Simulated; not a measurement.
Start from RuSi (space group P2_13, No. 198; a = 4.690 Å). Axes: x, y, z lie along the cube axes.

It is then changed as follows: uniaxial stress, 2 GPa tension along x; all other stress components relax to zero.

Levels (PAW, earlier PAW set): PBEsol (420 eV, spin-orbit coupling left out); PBEsol+SOC (420 eV, noncollinear with spin-orbit coupling).

The geometry is relaxed with PBEsol.

| Quantity | Value |
|---|---|
| PBEsol smallest direct gap | 0.32 eV |
| PBEsol width of the top valence band | 1.14 eV |
| PBEsol lowest conduction level above the VBM at special points | X 0.26 eV; Y 0.26 eV; Z 0.31 eV; R 0.68 eV |

What does PBEsol+SOC give at this geometry for the smallest direct gap, width of the top valence band and lowest conduction level above the VBM at special points?

The smallest direct gap falls by 0.076 eV (0.32 eV → 0.25 eV); the width of the top valence band drops by 0.045 eV, from 1.14 eV to 1.10 eV; the lowest conduction level above the VBM at special points goes from X 0.26 eV; Y 0.26 eV; Z 0.31 eV; R 0.68 eV to X 0.18 eV; Y 0.18 eV; Z 0.22 eV; R 0.60 eV.

Single points use the geometry relaxed with PBEsol. Differences between runs with and without spin-orbit coupling are approximate. Load acts through the strain it causes; cell and atoms are relaxed under it. Stability under load was not tested beyond the relaxation. The zero or small gap of RuSi can change with the level of theory. The k-point labels don't follow the Cartesian axes: X lies along y, Y along z, and Z along x, the stretched axis. The smallest direct gap is taken on a 10 × 10 × 10 k-mesh.
